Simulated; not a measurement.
## Band gap (eV)

Cell A: Sn (white tin, I4₁/amd), 2 atoms in the cell, k-point mesh 22×22×22 on the run's own vectors. Conventional cell: a = b = 5.8626 Å, c = 3.1683 Å, α = β = γ = 90.00°.

Cell B: SnO2 (rutile, P4₂/mnm), 6 atoms in the cell, k-point mesh 10×8×8 on the run's own vectors. Conventional cell: a = b = 4.7933 Å, c = 3.2303 Å, α = β = γ = 90.00°.

Plane-wave PAW calculations with the program, its default PAW set, cutoff 420 eV, 500 eV for r2SCAN. The structures are at rest with PBE+D3(BJ); other levels are single points on them. HSE06 runs on coarser k-point meshes, which give the PBE gaps of the finer ones within 0.03 eV. Some cells are metallic or hold partly filled levels, where a hybrid on a coarse mesh is less sure. Neutral cells; Fermi-Dirac smearing of at most 0.10 eV in the solids, energies taken to zero width. The lattices are those relaxed with PBE+D3(BJ), so at other levels the solids can be strained, which adds to the spread. No structure search was made; lower ones may exist. Spin-orbit coupling is left out. A dispersion term ran beside these levels; it doesn't touch the electrons. Gaps are highest filled to lowest empty Kohn-Sham level on the run's k-point mesh, states of defects and surfaces included; edges off the mesh make the true gap smaller, and under 0.08 eV counts as none.

| system | PBE | r2SCAN | HSE06 |
|---|---|---|---|
| A | none | none | none |
| B | 0.84 (direct) | 1.49 (direct) | ? |

Question: Complete the blanks.

Answer: 
- B, HSE06: 2.55
